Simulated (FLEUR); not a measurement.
# Input and output of a self-consistent single point for Li₂O (I4mm, 3 atoms in the cell) (FLEUR)

Method of the run: FLEUR with LDA (Vosko-Wilk-Nusair), all-electron FLAPW (FLEUR), scalar-relativistic valence.

Input:

Input of the input generator:

```
Li2O
&input film=f /
0.0000000000 0.7071067812 0.7071067812
0.7071067812 0.0000000000 0.7071067812
0.7071067812 0.7071067812 0.0000000000
6.1425531853
1.0 1.0 1.0

3
3 0.2500000000 0.2500000000 0.2500000000
3 0.7500000000 0.7500000000 0.7500000000
8 0.0108770000 0.0108770000 -0.0108770000

&comp jspins=1 /
&exco xctyp='vwn' /
&kpt div1=4 div2=4 div3=4 gamma=t /
&end /
```

```xml
<?xml version="1.0" encoding="UTF-8" standalone="no"?>
<fleurInput fleurInputVersion="0.39">
   <comment>
      Li2O                                                                                                
   </comment>
   <calculationSetup>
      <cutoffs Kmax="4.0" Gmax="20.0" GmaxXC="20.0" numbands="0"/>
      <scfLoop itmax="100" minDistance="0.00001" maxIterBroyd="15" imix="Anderson" alpha="0.05" precondParam="0.0" spinf="2.0"/>
      <coreElectrons ctail="T" frcor="F" kcrel="0" coretail_lmax="0"/>
      <xcFunctional name="vwn" relativisticCorrections="F"/>
      <magnetism jspins="1"/>
      <soc l_soc="F" theta="0.0" phi="0.0" spav="F"/>
      <expertModes spex="0" secvar="F"/>
      <geometryOptimization l_f="T" forcealpha="1.0" forcemix="BFGS" epsdisp="0.00001" epsforce="0.00001"/>
      <ldaU l_linMix="F" mixParam="0.05" spinf="1.0"/>
   </calculationSetup>
   <cell>
      <bzIntegration valenceElectrons="12.0" mode="hist" fermiSmearingEnergy="0.00073499">
         <kPointListSelection listName="default-1"/>
         <!-- k-points included here -->
         <xi:include xmlns:xi="http://www.w3.org/2001/XInclude" href="kpts.xml"> </xi:include>
      </bzIntegration>
      <!-- symmetry operations included here -->
      <xi:include xmlns:xi="http://www.w3.org/2001/XInclude" href="sym.xml"> </xi:include>
      <bulkLattice scale="1.0">
         <bravaisMatrix>
            <row-1>    0.0000000000000000     4.3434410112072905     4.3434410112072905</row-1>
            <row-2>    4.3434410112072905     0.0000000000000000     4.3434410112072905</row-2>
            <row-3>    4.3434410112072905     4.3434410112072905     0.0000000000000000</row-3>
         </bravaisMatrix>
      </bulkLattice>
   </cell>
   <atomSpecies>
      <species name="Lithium (Li)" element="Li" atomicNumber="3">
         <mtSphere radius="1.72" gridPoints="569" logIncrement="0.017"/>
         <atomicCutoffs lmax="5" lnonsphr="3"/>
         <electronConfig flipSpins="F">
            <coreConfig></coreConfig>
            <valenceConfig>(1s1/2) (2s1/2)</valenceConfig>
            <stateOccupation state="(2s1/2)" spinUp="0.5" spinDown="0.5"/>
         </electronConfig>
         <energyParameters s="2" p="2" d="3" f="4"/>
         <lo type="SCLO" l="0" n="1" eDeriv="0"/>
         <lo type="SCLO" l="1" n="2" eDeriv="2"/>
         <lo type="SCLO" l="2" n="3" eDeriv="2"/>
      </species>
      <species name="Oxygen (O)" element="O" atomicNumber="8">
         <mtSphere radius="1.72" gridPoints="569" logIncrement="0.019"/>
         <atomicCutoffs lmax="5" lnonsphr="3"/>
         <electronConfig flipSpins="F">
            <coreConfig>(1s1/2)</coreConfig>
            <valenceConfig>(2s1/2) (2p1/2) (2p3/2)</valenceConfig>
            <stateOccupation state="(2p1/2)" spinUp="0.6666666666667" spinDown="0.6666666666667"/>
            <stateOccupation state="(2p3/2)" spinUp="1.3333333333333" spinDown="1.3333333333333"/>
         </electronConfig>
         <energyParameters s="2" p="2" d="3" f="4"/>
         <lo type="SCLO" l="0" n="2" eDeriv="2"/>
         <lo type="SCLO" l="1" n="2" eDeriv="2"/>
         <lo type="SCLO" l="2" n="3" eDeriv="2"/>
      </species>
   </atomSpecies>
   <atomGroups>
      <atomGroup species="Lithium (Li)">
         <relPos label="                   1">1.000/4.000 1.000/4.000 1.000/4.000</relPos>
         <relPos label="                   2">-1.000/4.000 -1.000/4.000 -1.000/4.000</relPos>
         <force calculate="T" relaxXYZ="TTT"/>
      </atomGroup>
      <atomGroup species="Oxygen (O)">
         <relPos label="                   3">.0108770000 .0108770000 -.0108770000</relPos>
         <force calculate="T" relaxXYZ="TTT"/>
      </atomGroup>
   </atomGroups>
   <output dos="F" band="F" slice="F">
      <checks vchk="F" cdinf="F"/>
      <bandDOS minEnergy="-.5*Htr" maxEnergy="0.5*Htr" sigma="0.015" storeEVData="T"/>
      <vacuumDOS vacdos="F" integ="F" star="F" nstars="0" locx1="0.0" locy1="0.0" locx2="0.0" locy2="0.0" nstm="0" tworkf="0.0"/>
      <unfoldingBand unfoldBand="F" supercellX="1" supercellY="1" supercellZ="1"/>
      <plotting iplot="0" polar="F">
         <plot TwoD="T" vec1="  1.0  0.0  0.0" vec2="  0.0  1.0  0.0" vec3="  0.0  0.0  1.0" zero="  0.0  0.0  0.0" file="plot"/>
      </plotting>
      <chargeDensitySlicing numkpt="0" minEigenval="0.0" maxEigenval="0.0" nnne="0" pallst="F"/>
      <specialOutput eonly="F"/>
      <magneticCircularDichroism mcd="F" energyLo="-10.0" energyUp="0.0"/>
   </output>
  <!-- We include the file relax.xml here to enable relaxations (see documentation) -->
  <xi:include xmlns:xi="http://www.w3.org/2001/XInclude" href="relax.xml"> <xi:fallback/> </xi:include>
</fleurInput>
```

Output, abridged:

```
      Welcome to FLEUR        (www.flapw.de)
      MaX-Release 8.1          (www.max-centre.eu)

 ========== k-point set info ==========
 Selected k-point list: default-1
 k-point list type: mesh
 4 x 4 x 4
 Number of k points: 13

 ------------Calculation Setup---------------------------
 Number of basis functions:          235
 Iteration:     1   Distance:      22.19549246 me/bohr^3
 Iteration:     2   Distance:      18.63474179 me/bohr^3
 Iteration:     3   Distance:       6.44834806 me/bohr^3
 Iteration:     4   Distance:       6.12005981 me/bohr^3
 Iteration:     5   Distance:       0.67677093 me/bohr^3
 Iteration:     6   Distance:       0.42776513 me/bohr^3
   [... 3 lines left out ...]
 Iteration:    10   Distance:       0.00423634 me/bohr^3
 Iteration:    11   Distance:       0.00382574 me/bohr^3
 Iteration:    12   Distance:       0.00018950 me/bohr^3
 Iteration:    13   Distance:       0.00021060 me/bohr^3
 Iteration:    14   Distance:       0.00000340 me/bohr^3
 Reset of history

 Run finished successfully
 Stop message:
   Structural relaxation: new displacements generated

[file out, last iteration]
             iter=     15
          p o t e n t i a l   g e n e r a t o r
[...]
          integral of pseudo charge density inside the slab=        0.000000   0.000000
     coulomb potential in the interstitial region:
          density-coulomb potential integrals
          total density-coulomb potenti     -117.3382114647
          density-effective potential integrals for spin  1
          total density-effective poten   -1.3274967631E+02
          charge density-energy density integrals
          total charge density-energy d   -1.1707063958E+01
 Updated energy parameters for spin:           1
  Atom    1 2s branch from -1.41 to  3.43 htr. ; e_l =  0.1426
  Atom    1 2p branch from -9.99 to  2.30 htr. ; e_l =  0.2271
  Atom    1 3d branch from -9.99 to  4.84 htr. ; e_l =  0.4165
  Atom    1 4f branch from -9.99 to  7.62 htr. ; e_l =  0.5764
  Atom    1 1s branch from -9.99 to -1.41 htr. ; e_l(l -1.4830
  Atom    1 2p branch from -9.99 to  2.30 htr. ; e_l(l  0.2271
  Atom    1 3d branch from -9.99 to  4.84 htr. ; e_l(l  0.4165
  Atom    2 2s branch from-18.29 to  0.06 htr. ; e_l = -0.5124
  Atom    2 2p branch from -9.99 to  0.59 htr. ; e_l = -0.0259
  Atom    2 3d branch from -9.99 to  4.06 htr. ; e_l =  0.3262
  Atom    2 4f branch from -9.99 to  7.08 htr. ; e_l =  0.4870
  Atom    2 2s branch from-18.29 to  0.06 htr. ; e_l(l -0.5124
  Atom    2 2p branch from -9.99 to  0.59 htr. ; e_l(l -0.0262
  Atom    2 3d branch from -9.99 to  4.06 htr. ; e_l(l  0.3262
[...]
 fermi energy and band-weighting factors:
at   0.00000   0.00000   0.00000   k-weight:    0.015625
   10 eigenvalues :
   -1.490894   -1.476744   -0.509283    0.046837    0.046837    0.047182    0.243458    0.476436
    0.476806    0.476806
   [... 2 blocks of this kind left out ...]

[...]
FERMIE:
          first approx. to ef    (T=0)  :   0.047182 htr   (energy of the highest occ. eigenvalue)
          number of occ. states  (T=0)  :         78
          first approx. to seigv (T=0)  :  -6.931759 htr
          sum of weights of occ. states :   6.000000
          sum of semicore charge        :   0.000000 e
FERHIS:  Fermi-Energy by histogram:
          bandgap                     :   0.177327 htr
          charge neutrality (T=0)     :   0.000000    (zero if the highest occ. eigenvalue is "entirely" occupied)
          no eigenvalues within 8 tkb of ef reverts to the t=0 k method.
          number of occ. states       :        78
          sum of the valence weights  :    6.000000
          entropy         :   0.000000 *kb htr/K =   0.00000 htr/K
          sum of val. single particle energies:        -6.9317585695 htr
 Direct bandgap for spin            1 :   0.19627624569629509       Htr
 at k-point            1  with k-vector    0.0000000000000000        0.0000000000000000        0.0000000000000000
          valence density: spin= 1
[...]
     l-like charge
     atom     s        p        d        f        total
 -->  1    2.04123  0.14796  0.02361  0.00389    2.21748
 -->  2    1.63578  3.85440  0.00209  0.00039    5.49275
          total charge for spin  1=   12.000000
          interst. charge =       2.072288
          mt charge=              2.217479    5.492753
          total charge  =   12.000000
          z=  3.     r(1)=  0.110149E-03     dx= 0.017000     m.t.index= 569
               n    l     j    energy       weight
          atom type    1  (spin 1)
          kinetic energy=  0.000000000000E+00     sum of the eigenvalues=  0.000000000000E+00
          0.00000000  electrons lost from core.
          z=  8.     r(1)=  0.353690E-04     dx= 0.019000     m.t.index= 569
               n    l     j    energy       weight
               1.   0.   0.5  -18.2893      2.0000
          atom type    2  (spin 1)
          kinetic energy=  0.576549579138E+02     sum of the eigenvalues= -0.365786329727E+02
          0.00000003  electrons lost from core.
          total charge for spin  1=   14.000000
          interst. charge =       2.072288
          mt charge=              2.217479    7.492753
          total charge  =   14.000000
          zc=    14.000000     qfix=    1.000000
     t o t a l  e n e r g y
          sum of eigenvalues =               -43.5103915422
          density-coulomb potential int     -117.3382114647
          density-effective potential i     -132.7496763082
          charge density-ex.-corr.energ      -11.7070639576
          el.-nucl. inter. diff. m.t.         16.4765637462
          Madelung term for atom type:        -1.6391794441
          el.-nucl. inter. diff. m.t.         88.6496688719
          Madelung term for atom type:        -1.8733602162
 ---->    total energy=                      -89.7756572022 htr
 ---->    (input%tkb*entropy) TS=              0.0000000000 htr
 ---->    free energy=                       -89.7756572022 htr
      extrapolation for T->0
 ---->    total electron energy=             -89.7756572022 htr
 ***** TOTAL FORCES ON ATOMS *****
 TOTAL FORCE FOR ATOM TYPE=  1  X=  2.172   Y=  2.172   Z=  2.172
                       FX_TOT= 0.000000 FY_TOT= 0.000000 FZ_TOT= 0.002396
 TOTAL FORCE FOR ATOM TYPE=  2  X=  0.000   Y=  0.000   Z=  0.094
                       FX_TOT= 0.000000 FY_TOT= 0.000000 FZ_TOT=-0.004701
```

The run converged in 14 iterations. FLEUR gives forces in its relaxation mode, with a further iteration, so its stop message speaks of a relaxation.

The starting cell has typed, rounded lattice constants, without a prior relaxation at this level. Its lattice was rescaled by up to half a per cent. One atom was moved a little off its site on purpose. Values depend on the basis (sphere radii, cutoffs, local orbitals), which need not be converged.
